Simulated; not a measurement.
A 107-atom cell of Al vacancy + Ir on the Al site in fcc Al, charge 0, off equilibrium (a step of a relaxation). The numbers are results of PBE, PAW (plane waves to 420 eV), not measurements. 4×4×4 shifted k-points, no spin polarisation. The relaxation began from host sites. No random moves were made, so the site's symmetry is held.

```
107
Lattice="12.126 0.000 0.000 0.000 12.126 0.000 0.000 0.000 12.126" Properties=species:S:1:pos:R:3 pbc="T T T"
Ir     0.000     2.143     2.143
Al     1.858     0.086     1.956
Al     1.858     1.956     0.086
Al     0.000     0.078     3.963
Al     0.000     2.021     6.073
Al     2.000     0.020     6.035
Al     1.958     2.022     3.976
Al     0.000     0.001     8.086
Al     0.000     1.982    10.126
Al     1.970     0.009    10.151
Al     2.014     2.016     8.082
Al     0.000     3.963     0.078
Al     0.000     6.073     2.021
Al     1.958     3.976     2.022
Al     2.000     6.035     0.020
Al     0.000     3.988     3.988
Al     0.000     6.058     6.058
Al     2.001     4.022     6.041
Al     2.001     6.041     4.022
Al     0.000     4.025     8.091
Al     0.000     6.051    10.117
Al     1.994     4.012    10.139
Al     2.018     6.056     8.088
Al     0.000     8.086     0.001
Al     0.000    10.126     1.982
Al     2.014     8.082     2.016
Al     1.970    10.151     0.009
Al     0.000     8.091     4.025
Al     0.000    10.117     6.051
Al     2.018     8.088     6.056
Al     1.994    10.139     4.012
Al     0.000     8.092     8.092
Al     0.000    10.142    10.142
Al     2.017     8.085    10.113
Al     2.017    10.113     8.085
Al     4.001     0.018     0.018
Al     4.039     2.014     2.014
Al     6.063     0.006     2.015
Al     6.063     2.015     0.006
Al     3.998     0.021     4.003
Al     4.031     2.017     6.055
Al     6.063    -0.001     6.053
Al     6.063     2.016     4.030
Al     4.026     0.001     8.094
Al     4.019     2.014    10.125
Al     6.063     0.002    10.114
Al     6.063     2.016     8.089
Al     3.998     4.003     0.021
Al     4.031     6.055     2.017
Al     6.063     4.030     2.016
Al     6.063     6.053    -0.001
Al     4.018     4.021     4.021
Al     4.027     6.051     6.051
Al     6.063     4.036     6.058
Al     6.063     6.058     4.036
Al     4.036     4.039     8.088
Al     4.025     6.048    10.123
Al     6.063     4.035    10.117
Al     6.063     6.060     8.091
Al     4.026     8.094     0.001
Al     4.019    10.125     2.014
Al     6.063     8.089     2.016
Al     6.063    10.114     0.002
Al     4.036     8.088     4.039
Al     4.025    10.123     6.048
Al     6.063     8.091     6.060
Al     6.063    10.117     4.035
Al     4.037     8.085     8.085
Al     4.031    10.118    10.118
Al     6.063     8.087    10.115
Al     6.063    10.115     8.087
Al     8.125     0.018     0.018
Al     8.087     2.014     2.014
Al    10.268     0.086     1.956
Al    10.268     1.956     0.086
Al     8.128     0.021     4.003
Al     8.095     2.017     6.055
Al    10.126     0.020     6.035
Al    10.167     2.022     3.976
Al     8.100     0.001     8.094
Al     8.106     2.014    10.125
Al    10.155     0.009    10.151
Al    10.112     2.016     8.082
Al     8.128     4.003     0.021
Al     8.095     6.055     2.017
Al    10.167     3.976     2.022
Al    10.126     6.035     0.020
Al     8.108     4.021     4.021
Al     8.099     6.051     6.051
Al    10.125     4.022     6.041
Al    10.125     6.041     4.022
Al     8.090     4.039     8.088
Al     8.101     6.048    10.123
Al    10.132     4.012    10.139
Al    10.108     6.056     8.088
Al     8.100     8.094     0.001
Al     8.106    10.125     2.014
Al    10.112     8.082     2.016
Al    10.155    10.151     0.009
Al     8.090     8.088     4.039
Al     8.101    10.123     6.048
Al    10.108     8.088     6.056
Al    10.132    10.139     4.012
Al     8.088     8.085     8.085
Al     8.095    10.118    10.118
Al    10.109     8.085    10.113
Al    10.109    10.113     8.085
```

Question: Which atoms (counted from 1) feel the largest forces, and how much energy is released by the end of this relaxation?

Answer: 
```
atom     Fx     Fy     Fz  size (eV/Å)
----  -----  -----  -----  -----------
Al16   0.00   0.25   0.25         0.36
Ir1    0.00  -0.19  -0.19         0.28
Al14   0.19   0.17  -0.02         0.26
Al7    0.19  -0.02   0.17         0.26
Al86  -0.19   0.17  -0.02         0.26
Al79  -0.19  -0.02   0.17         0.26
Al4    0.00  -0.14   0.21         0.26
Al12   0.00   0.21  -0.14         0.26
```
Relaxation lowers the energy by 0.065 eV.
